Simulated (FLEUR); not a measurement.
Worked example: self-consistent single point of Te₂Mo (P6_3/mmc, 6 atoms in the cell) in FLEUR.

Method of the run: PBEsol, all-electron FLAPW (FLEUR), scalar-relativistic valence in FLEUR.

```
CELL_PARAMETERS angstrom
      3.50111     0.00000     0.00000
     -1.75056     3.03205     0.00000
      0.00000     0.00000    14.38265
ATOMIC_POSITIONS crystal
  Te 0.33333 0.66667 0.62782
  Te 0.66667 0.33333 0.37218
  Te 0.66667 0.33333 0.12782
  Te 0.33333 0.66667 0.87218
  Mo 0.33333 0.66667 0.25000
  Mo 0.66667 0.33333 0.75000
```

Reference input (self-consistent single point, DFT, PBE, all-electron FLAPW (FLEUR), scalar-relativistic valence): Kmax = 4.2 1/bohr; GmaxXC = 14.7 1/bohr; xcFunctional = pbe; jspins = 1; l_soc = F; mode = hist; fermiSmearingEnergy = 0.0001 Htr; mesh (inpgen div1-3) = 6 6 2; inpgen gamma flag = true; Gmax = 14.7 1/bohr; numbands = 0; maxIterBroyd = 99. This run's input differs from it in these lines:

```diff
@@ -18,2 +18,3 @@
 &comp jspins=1 /
+&exco xctyp='PBEs' /
 &kpt div1=6 div2=6 div3=2 gamma=t /
@@ -30,3 +31,3 @@
       <coreElectrons ctail="T" frcor="F" kcrel="0" coretail_lmax="0"/>
-      <xcFunctional name="pbe" relativisticCorrections="F"/>
+      <xcFunctional name="PBEs" relativisticCorrections="F"/>
       <magnetism jspins="1"/>
```

The program printed (abridged):

```
 Iteration:     1   Distance:       8.12750472 me/bohr^3
 Iteration:     2   Distance:       7.43534238 me/bohr^3
 Iteration:     3   Distance:       3.07104128 me/bohr^3
 Iteration:     4   Distance:       2.57162563 me/bohr^3
 Iteration:     5   Distance:       2.12221870 me/bohr^3
   [... 8 lines left out ...]
 Iteration:    14   Distance:       0.00005198 me/bohr^3
 Iteration:    15   Distance:       0.00005233 me/bohr^3
 Iteration:    16   Distance:       0.00002155 me/bohr^3
 Iteration:    17   Distance:       0.00000407 me/bohr^3
 Reset of history
 Run finished successfully
 Stop message:
   Structural relaxation: new displacements generated

[file out, last iteration]
             iter=     18
[...]
          total density-effective poten   -5.8423945467E+04
          total charge density-energy d   -9.3669121258E+02
 Updated energy parameters for spin:           1
[...]
 fermi energy and band-weighting factors:
   [... 6 lines left out ...]

[...]
FERMIE:
          first approx. to ef    (T=0)  :   0.333141 htr   (energy of the highest occ. eigenvalue)
          number of occ. states  (T=0)  :        644
          first approx. to seigv (T=0)  : -53.227285 htr
          sum of weights of occ. states :  46.000000
          sum of semicore charge        :   0.000000 e
FERHIS:  Fermi-Energy by histogram:
          bandgap                     :   0.035597 htr
   [... lines left out ...]
          charge neutrality (T=0)     :   0.000000    (zero if the highest occ. eigenvalue is "entirely" occupied)
 Direct bandgap for spin            1 :    3.8593566024219927E-002  Htr
 ---->    free energy=                    -35271.0380302298 htr
   [... lines left out ...]
      extrapolation for T->0
 ---->    total electron energy=          -35271.0380302298 htr
 ***** TOTAL FORCES ON ATOMS *****
 TOTAL FORCE FOR ATOM TYPE=  1  X=  3.308   Y= -1.910   Z=-10.116
                       FX_TOT= 0.000000 FY_TOT= 0.000000 FZ_TOT=-0.014255
 TOTAL FORCE FOR ATOM TYPE=  2  X=  3.308   Y= -1.910   Z=  6.795
                       FX_TOT= 0.000000 FY_TOT= 0.000000 FZ_TOT= 0.000000
```

The run converged in 17 iterations. FLEUR gives forces in its relaxation mode, with a further iteration, so its stop message speaks of a relaxation. Against the reference run the largest force goes from 1.048 to 0.733 eV/Å and the gap on the mesh goes from 0.980 to 0.969 eV.

The starting cell comes from a database of computed structures (which also holds hypothetical and non-ambient phases and stackings), without a prior relaxation at this level. Its lattice was rescaled by a random factor within 2.5 % of one. Spin-orbit coupling is off. Values depend on the basis (sphere radii, cutoffs, local orbitals), which need not be converged.

Cost on one core of a shared machine: roughly 4 min.
